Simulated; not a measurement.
A structure of AlN-ML on WS2 (WS2 trigonal-prismatic (1H); with S of the lower layer towards Al/N of the upper; AlN-ML a predicted or substrate-bound sheet, here free; layers strained to one cell) off equilibrium:

```
CELL_PARAMETERS angstrom
      3.15936     0.00000     0.00000
     -1.57968     2.73608     0.00000
      0.00000     0.00000    24.49000
ATOMIC_POSITIONS crystal
  S  0.66667 0.33333 0.36750
  W  0.33333 0.66667 0.43160
  S  0.66667 0.33333 0.49571
  Al 0.00000 0.00000 0.63250
  N  0.33333 0.66667 0.63250
```

Computed with PBE (plane waves to 420 eV, PAW). No spin–orbit coupling and no dispersion term, so the attraction between the layers is largely missing. Its k-point mesh 12×12×1, Fermi–Dirac width 0.01 eV. A dipole correction is on.

### Question
What forces act on the atoms (eV/Å, in the order given)?

### Answer
| atom | Fx | Fy | Fz |
|---|---|---|---|
| S1 | 0.000 | 0.000 | -0.225 |
| W2 | 0.000 | 0.000 | -0.042 |
| S3 | 0.000 | 0.000 | 0.212 |
| Al4 | 0.000 | 0.000 | -0.031 |
| N5 | 0.000 | 0.000 | 0.086 |
